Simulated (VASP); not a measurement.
## MgF2: band gap against strain

MgF2 (rutile, P4_2/mnm, 10.889 Å³/atom and stress up to 0.12 GPa in the relaxed cell, c along z) under an equal strain ε along x and y, with z held. PBEsol in VASP (plane waves, PAW), 600 eV, 8×8×10 Γ-centred mesh, Gaussian smearing 0.05 eV; ions are relaxed, or left where forces stay under 0.02 eV/Å, within the symmetry of each cell. Gaps are the smallest on the run's k-mesh, which can miss an edge that lies off it, without spin-orbit coupling; in all rows the valence edge lies at Γ and the conduction edge at Γ.

Here s stands for strain and Eg for gap.

```
strain (%)  gap (eV)
----------  --------
0.00           6.920
0.50           6.861
1.00           6.802
1.50           6.744
3.00               ?
```

Fit Eg of the 4 rows that show it with a straight line. Means: s 0.75000, Eg 6.8317. About the means, the sum of products is -0.14675 and the sum of squares of s is 1.2500; the slope is their ratio. Least squares gives Eg = 6.9198 - 0.11740·s. Residuals (row less fit): 0.0002, -0.0001, -0.0004, 0.0003; standard error 0.0004 (degrees of freedom: 2). Over these rows the gap moves by -11.74 ± 0.03 eV per unit strain.

### Question
Estimate the missing Eg (s = 3.00); what did the run itself give?

### Answer
Eg = 6.9198 - 0.11740 × 3.0 = 6.5676 eV. The calculation gives 6.579 eV, 0.0114 eV above the prediction (3.3 % of the range of Eg in the table). The row lies outside the fitted rows, so this is an extrapolation. The scatter of the fitted rows lies at the last printed digit.

A polynomial of degree 2 through the 6 other runs of the series gives 6.578 there, so most of the miss is curvature that the fit leaves out. Rows are the converged runs of the series near zero and its far end, less any whose ions stayed unrelaxed beside relaxed ones; series whose fitted rows scatter by over a few per cent of the range, as at a crossing or softening among them, aren't shown in this form. Most that stay on the fit to the last digits aren't either.
